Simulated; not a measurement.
Start from a 20-atom supercell of CsPbCl₃ in the cubic perovskite structure (space group Pm-3m, No. 221; a = 5.736 Å) at its relaxed geometry.

(Cell as relaxed with PBE.)

Levels (PAW): PBE (420 eV, without spin-orbit coupling); PBEsol (420 eV, no spin-orbit coupling).

Each level relaxes its own structure.

Modification: one Pb atom is replaced by Cl, atoms relaxed at fixed cell, starting from a slightly rattled geometry.

```csv
quantity,PBE,PBEsol
pressure,-0.7 GPa,-0.9 GPa
largest displacement of a host atom from its site in the perfect cell,0.18 Å,0.56 Å
total moment of the cell,1.1 μB,1.1 μB
gap of the supercell,zero,zero
```

PBE's pressure lies 0.2 GPa above PBEsol's; PBE's largest displacement of a host atom from its site in the perfect cell lies 0.38 Å below PBEsol's; the two agree on the total moment of the cell and gap of the supercell. The two relaxations ended in different structures: under PBE the Cs atoms stay close to their cubic sites, under PBEsol some move well off them. Neither run was restarted from the other's structure, so the difference in displacement may come from separate local minima or a symmetric stationary point rather than from the functionals themselves. Neither level is exact; PBEsol is the comparison here, not a measurement.

Perfect CsPbCl₃ is non-magnetic; the moment comes with the defect, and other spin states of the defect cell were not ruled out. In so small a cell the defect repeats about every 10 Å: this is an ordered compound, not a dilute defect. The mesh was chosen for an insulator and is coarse for the gapless case. With Pb present, leaving out spin-orbit coupling can change the band edges. Many cubic perovskites are stable only at high temperature; tilts and polar distortions were not tested. This is not the structure that CsPbCl3 has at room temperature and ambient pressure.
